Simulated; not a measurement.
A self-consistent single point of Ag₃Au (I4mm, 4 atoms in the cell) with the unnamed code.

Method: PBEsol, default PAW files made with PBE (plane waves; the unnamed code).

The change in words: lattice scaled by 0.98; kpoints.mp_grid.grid: 11 11 11 → 8 8 8. Reference geometry:
```
Ag3Au
1.0
   -2.05332     2.05332     4.08531
    2.05332    -2.05332     4.08531
    2.05332     2.05332    -4.08531
Ag Au
3 1
Direct
  0.75000   0.25000   0.50000
  0.25000   0.75000   0.50000
  0.50612   0.50612   0.00000
  0.00000   0.00000   0.00000
```

Reference input (self-consistent single point, DFT, PBEsol, plane waves, default PAW files made with PBE): basis.ecutwfc = 420 eV; kpoints.mp_grid.grid = 11 11 11; hamiltonian.xc = pbesol; hamiltonian.pseudopotentials = {kind: paw} (the program's default PAW files); scf.occupations.method = gaussian; scf.occupations.width = 0.1 eV. This run's input differs from it in these lines:

Unnamed-code input:
```diff
@@ -2,9 +2,9 @@
   lattice:
-    - [-2.053322, 2.053322, 4.085307]
-    - [2.053322, -2.053322, 4.085307]
-    - [2.053322, 2.053322, -4.085307]
+    - [-2.012256, 2.012256, 4.003601]
+    - [2.012256, -2.012256, 4.003601]
+    - [2.012256, 2.012256, -4.003601]
   atoms:
-    - { symbol: Ag, position_ang: [-0.000000, 2.053322, 2.042654] }
-    - { symbol: Ag, position_ang: [2.053322, 0.000000, 2.042654] }
-    - { symbol: Ag, position_ang: [0.000000, -0.000000, 4.135303] }
+    - { symbol: Ag, position_ang: [0.000000, 2.012256, 2.001800] }
+    - { symbol: Ag, position_ang: [2.012256, 0.000000, 2.001800] }
+    - { symbol: Ag, position_ang: [0.000000, -0.000000, 4.052597] }
     - { symbol: Au, position_ang: [0.000000, 0.000000, 0.000000] }
@@ -14,3 +14,3 @@
   mp_grid:
-    grid: [11, 11, 11]
+    grid: [8, 8, 8]
 hamiltonian:
```

Output (repeated stretches shortened):

```
SCF iter   1: F=—  HF=-35573.999288 eV  |F-HF|=—  |Δ(HF+E_count)|=         —  Δρ=9.54e-3  dr2=5.51e-2  ethr=1.77e-3  ⟨swp⟩=5.8  Hψ=8777  notcnv=0  defer=55
all-band conjugate gradients solve this SCF's bands
preconditioner: auto → Kerker (q_TF=auto, 2.801 Å⁻¹)
SCF iter   2: F=—  HF=-35573.985872 eV  |F-HF|=—  |Δ(HF+E_count)|=   1.34e-2  Δρ=2.67e-3  dr2=4.15e-3  ethr=7.25e-5  ⟨swp⟩=2.6  Hψ=4901  notcnv=0  defer=72
   [... lines left out ...]
SCF iter   4: F=—  HF=-35573.984700 eV  |F-HF|=—  |Δ(HF+E_count)|=   4.68e-5  Δρ=1.70e-4  dr2=1.11e-5  ethr=4.92e-7  ⟨swp⟩=2.9  Hψ=5174  notcnv=0  defer=72
SCF iter   5: F=—  HF=-35573.984699 eV  |F-HF|=—  |Δ(HF+E_count)|=   1.54e-6  Δρ=4.95e-5  dr2=1.18e-6  ethr=1.46e-8  ⟨swp⟩=2.6  Hψ=4807  notcnv=0  defer=72
SCF iter   6: F=—  HF=-35573.984699 eV  |F-HF|=—  |Δ(HF+E_count)|=   5.01e-8  Δρ=1.77e-5  dr2=2.30e-7  ethr=1.56e-9  ⟨swp⟩=2.4  Hψ=4566  notcnv=0  defer=72
SCF iter   7: F=-35573.984699 eV  HF=-35573.984699 eV  |F-HF|=2.15e-8  |Δ(HF+E_count)|=   3.64e-8  Δρ=7.94e-6  dr2=3.21e-8  ethr=1.32e-10  ⟨swp⟩=8.7  Hψ=11022  notcnv=0
SCF 1 converged in 7 iterations: F = -35573.984699 eV  dr2 = 3.21e-8
Free energy (F): -35573.984699 eV
Internal energy: -35573.980142 eV  (E = F + TS)
E sigma→0 (E₀):  -35573.982420 eV
Entropy (-TS):   -0.004557 eV (-1.139 meV/atom)
Fermi energy:    19.182543 eV
--- Forces (eV/Å), atoms counted from 1 ---
  atom   1  Ag     0.00000000    -0.00000000     0.17837423
  atom   2  Ag    -0.00000000     0.00000000     0.17837423
  atom   3  Ag     0.00000000    -0.00000000    -0.31622202
  atom   4  Au    -0.00000000     0.00000000    -0.04052012
--- Stress (GPa, compression-positive) ---
        4.494181       0.000000       0.000000
        0.000000       4.494181      -0.000000
        0.000000       0.000000       4.728637
  P = ⅓ Tr σ = 4.5723 GPa (45.723 kbar)
  The stress holds the Pulay correction. Without it, at fixed plane waves, as pw.x and ABINIT print it: P = 4.5230 GPa
```

The run converged in 7 iterations. Against the reference run the free energy goes up by 1.8 meV/atom, the pressure goes from -3.54 to 4.57 GPa and the largest force goes from 0.237 to 0.316 eV/Å.

The starting cell comes from a database of computed structures (which also holds hypothetical and non-ambient phases and stackings), without a prior relaxation at this level. Its lattice was rescaled by up to half a per cent. One atom was moved a little off its site on purpose. For this run, on top of that: lattice scaled by 0.98. With a pressure of about 5 GPa the cell is away from its equilibrium volume at this level. The unnamed code's pressure includes its estimate of the finite-basis (Pulay) stress.
